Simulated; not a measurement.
Step 1 of the relaxation of N on the Ta site in epsilon TaN, charge 0: positions (Å) and forces (eV/Å). These are PBE, PAW (plane waves to 420 eV) values and carry that method's errors. 4×4×4 Γ-centred k-points, no spin polarisation. The relaxation began from host sites. No random moves were made, so the site's symmetry is held.

```
72
Lattice="10.4545 0.0000 0.0000 -5.2273 9.0539 0.0000 0.0000 0.0000 8.7642" Properties=species:S:1:pos:R:3:forces:R:3 pbc="T T T"
N      0.0000     0.0000     0.0000    0.0000    0.0000    0.0000
Ta     0.0000     3.0180     1.4607   -0.0563    0.0673   -0.1620
Ta     2.6136     1.5090     1.4607    0.0864   -0.0151   -0.1620
N     -1.0257     1.7765     0.0000    0.1772   -0.3070    0.0000
N      2.0513     0.0000     0.0000   -0.3545    0.0000    0.0000
N      1.5880     2.7505     0.0000   -0.1053   -0.1823    0.0000
Ta     0.0000     0.0000     2.9214    0.0000    0.0000    0.2865
Ta     0.0000     3.0180     4.3821    0.0446    0.1188    0.0000
Ta     2.6136     1.5090     4.3821    0.0806    0.0980    0.0000
N     -1.0257     1.7765     2.9214    0.1342   -0.2324   -0.3940
N      2.0513     0.0000     2.9214   -0.2684    0.0000   -0.3940
N      1.5880     2.7505     2.9214    0.0357    0.0618    0.1276
Ta     0.0000     0.0000     5.8428    0.0000    0.0000   -0.2865
Ta     0.0000     3.0180     7.3035   -0.0563    0.0673    0.1620
Ta     2.6136     1.5090     7.3035    0.0864   -0.0151    0.1620
N     -1.0257     1.7765     5.8428    0.1342   -0.2324    0.3940
N      2.0513     0.0000     5.8428   -0.2684    0.0000    0.3940
N      1.5880     2.7505     5.8428    0.0357    0.0618   -0.1276
Ta    -2.6136     4.5270     0.0000    0.0856   -0.1483    0.0000
Ta    -2.6136     7.5449     1.4607    0.0864    0.0151   -0.1620
Ta     0.0000     6.0359     1.4607    0.0000    0.0000   -0.0843
N     -3.6393     6.3035     0.0000   -0.1053    0.1823    0.0000
N     -0.5623     4.5270     0.0000    0.1159    0.1239    0.0000
N     -1.0257     7.2774     0.0000    0.0493   -0.1623    0.0000
Ta    -2.6136     4.5270     2.9214   -0.0282    0.0489   -0.0036
Ta    -2.6136     7.5449     4.3821    0.0806   -0.0980    0.0000
Ta     0.0000     6.0359     4.3821    0.0000    0.0000    0.0000
N     -3.6393     6.3035     2.9214    0.0357   -0.0618    0.1276
N     -0.5623     4.5270     2.9214   -0.0499   -0.0088    0.0158
N     -1.0257     7.2774     2.9214    0.0173    0.0476    0.0158
Ta    -2.6136     4.5270     5.8428   -0.0282    0.0489    0.0036
Ta    -2.6136     7.5449     7.3035    0.0864    0.0151    0.1620
Ta     0.0000     6.0359     7.3035    0.0000    0.0000    0.0843
N     -3.6393     6.3035     5.8428    0.0357   -0.0618   -0.1276
N     -0.5623     4.5270     5.8428   -0.0499   -0.0088   -0.0158
N     -1.0257     7.2774     5.8428    0.0173    0.0476   -0.0158
Ta     5.2273     0.0000     0.0000   -0.1713    0.0000    0.0000
Ta     5.2273     3.0180     1.4607    0.0000    0.0000   -0.0843
Ta     7.8409     1.5090     1.4607   -0.0301    0.0824   -0.1620
N      4.2016     1.7765     0.0000    0.0493    0.1623    0.0000
N      7.2786     0.0000     0.0000    0.2105    0.0000    0.0000
N      6.8152     2.7505     0.0000   -0.1652   -0.0384    0.0000
Ta     5.2273     0.0000     2.9214    0.0564    0.0000   -0.0036
Ta     5.2273     3.0180     4.3821    0.0000    0.0000    0.0000
Ta     7.8409     1.5090     4.3821   -0.1252    0.0208    0.0000
N      4.2016     1.7765     2.9214    0.0173   -0.0476    0.0158
N      7.2786     0.0000     2.9214   -0.0713    0.0000    0.1276
N      6.8152     2.7505     2.9214    0.0325    0.0388    0.0158
Ta     5.2273     0.0000     5.8428    0.0564    0.0000    0.0036
Ta     5.2273     3.0180     7.3035    0.0000    0.0000    0.0843
Ta     7.8409     1.5090     7.3035   -0.0301    0.0824    0.1620
N      4.2016     1.7765     5.8428    0.0173   -0.0476   -0.0158
N      7.2786     0.0000     5.8428   -0.0713    0.0000   -0.1276
N      6.8152     2.7505     5.8428    0.0325    0.0388   -0.0158
Ta     2.6136     4.5270     0.0000    0.0856    0.1483    0.0000
Ta     2.6136     7.5449     1.4607   -0.0301   -0.0824   -0.1620
Ta     5.2273     6.0359     1.4607   -0.0563   -0.0673   -0.1620
N      1.5880     6.3035     0.0000   -0.1652    0.0384    0.0000
N      4.6650     4.5270     0.0000    0.1159   -0.1239    0.0000
N      4.2016     7.2774     0.0000    0.1772    0.3070    0.0000
Ta     2.6136     4.5270     2.9214   -0.0282   -0.0489   -0.0036
Ta     2.6136     7.5449     4.3821   -0.1252   -0.0208    0.0000
Ta     5.2273     6.0359     4.3821    0.0446   -0.1188    0.0000
N      1.5880     6.3035     2.9214    0.0325   -0.0388    0.0158
N      4.6650     4.5270     2.9214   -0.0499    0.0088    0.0158
N      4.2016     7.2774     2.9214    0.1342    0.2324   -0.3940
Ta     2.6136     4.5270     5.8428   -0.0282   -0.0489    0.0036
Ta     2.6136     7.5449     7.3035   -0.0301   -0.0824    0.1620
Ta     5.2273     6.0359     7.3035   -0.0563   -0.0673    0.1620
N      1.5880     6.3035     5.8428    0.0325   -0.0388   -0.0158
N      4.6650     4.5270     5.8428   -0.0499    0.0088   -0.0158
N      4.2016     7.2774     5.8428    0.1342    0.2324    0.3940
```

The cell's energy here lies 0.10 eV above the relaxed end, reached after 5 steps.
